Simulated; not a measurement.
Run on ZnTe (F-43m, 2 atoms in the cell): relaxation of cell and atoms.

Method of the run: PBE-D3BJ, PAW files (plane waves).

```
CELL_PARAMETERS angstrom
      0.00000     2.97984     2.97984
      2.97984     0.00000     2.97984
      2.97984     2.97984     0.00000
ATOMIC_POSITIONS crystal
  Zn 0.50000 0.50000 0.50000
  Te 0.25000 0.25000 0.25000
```

Reference input (self-consistent single point, DFT, PBE, plane waves, PAW files): basis.ecutwfc = 420 eV; kpoints.mp_grid.grid = 7 7 7; hamiltonian.xc = pbe; hamiltonian.pseudopotentials = {kind: paw} (an earlier, softer set of the program's PAW files); scf.occupations.method = gaussian; scf.occupations.width = 0.05 eV. This run's input differs from it in these lines:

```diff
@@ -14,2 +14,3 @@
   xc: pbe
+  dispersion: d3bj
   pseudopotentials: { paw: { folder: ./paw }, kind: paw }
@@ -17,2 +18,4 @@
   occupations: { method: gaussian, width: 0.05 eV }
+relax:
+  cell: {}
 output:
```

Output (repeated stretches shortened):

```
   [... SCF lines of the steps left out ...]
relax step   1: F+E_penalty+E_count = -10300.66492170 eV  Δ(F+E_penalty+E_count) = +0.000e0 eV  max|allowed force component| = 1.573e-16 eV/Å  Δτ_max = 0.0000 Å  P = +3.554 GPa  Ω = 52.918 Å³  (7 SCF iters, dr2 threshold 1.00e-7 eV, accepted)
relax step   2: F+E_penalty+E_count = -10300.69885906 eV  Δ(F+E_penalty+E_count) = -3.394e-2 eV  max|allowed force component| = 4.163e-17 eV/Å  Δτ_max = 0.0000 Å  P = -0.350 GPa  Ω = 56.746 Å³  energy of the carried Pulay correction = -1.315e-3 eV  [...]
relax step   3: F+E_penalty+E_count = -10300.69942336 eV  Δ(F+E_penalty+E_count) = -5.643e-4 eV  max|allowed force component| = 4.395e-17 eV/Å  Δτ_max = 0.0000 Å  P = -0.039 GPa  Ω = 56.381 Å³  energy of the carried Pulay correction = -1.196e-3 eV  [...]
relax step   4: F+E_penalty+E_count = -10300.70055222 eV  Δ(F+E_penalty+E_count) = -1.129e-3 eV  max|allowed force component| = 6.014e-17 eV/Å  Δτ_max = 0.0000 Å  P = -0.047 GPa  Ω = 56.381 Å³  stress off target by 4.71e-2 GPa  SCF on the basis [...]
basis re-selected at this cell: Δ(F+E_penalty+E_count) = -1.129e-3 eV, ΔP = -0.008 GPa vs the last step
the relaxation is at rest under the 24 symmetry operations that the run kept from its start: a minimum is not shown …
Free energy (F): -10300.700552 eV
Internal energy: -10300.700552 eV  (E = F + TS)
E sigma→0 (E₀):  -10300.700552 eV
Fermi energy:    7.718136 eV
--- Forces (eV/Å), atoms counted from 1 ---
  atom   1  Zn    -0.00000000    -0.00000000     0.00000000
  atom   2  Te     0.00000000     0.00000000    -0.00000000
   [... lines left out ...]
to start a new deck from the relaxed geometry:
  cell:  # Å, volume = 56.3807 Å³
    - [-4.967987732073198e-34, 3.043455238029318, 3.043455238029318]
    - [3.043455238029318, 6.598506782599789e-33, 3.043455238029318]
    - [3.043455238029318, 3.043455238029318, 8.805439794347691e-33]
  atoms:
    - { symbol: Zn, position: [0.5, 0.5, 0.5] }
    - { symbol: Te, position: [0.25, 0.25, 0.25] }
```

The run converged. 

Summary of the result:
- Free energy E − TS (on the zero of these files) = -10300.7006 eV
- Top of the valence band (on the code's own zero) = 7.08 eV
- Gap on the k-point mesh = 1.28 eV
- Pressure = -0.05 GPa
- Dispersion energy = -0.697 eV
- Final cell = a = b = c = 4.3041 Å, α = β = γ = 60.00°
- Final volume per atom = 28.19 Å³
- Relaxation steps = 4

The starting cell comes from a database of computed structures (which also holds hypothetical and non-ambient phases and stackings), without a prior relaxation at this level. Its lattice was rescaled by a random factor within 2.5 % of one. Spin-orbit coupling is off. The relaxation keeps the symmetry of its start, so its end need not be a minimum. The program's pressure includes its estimate of the finite-basis (Pulay) stress.

Keys are those of the program.
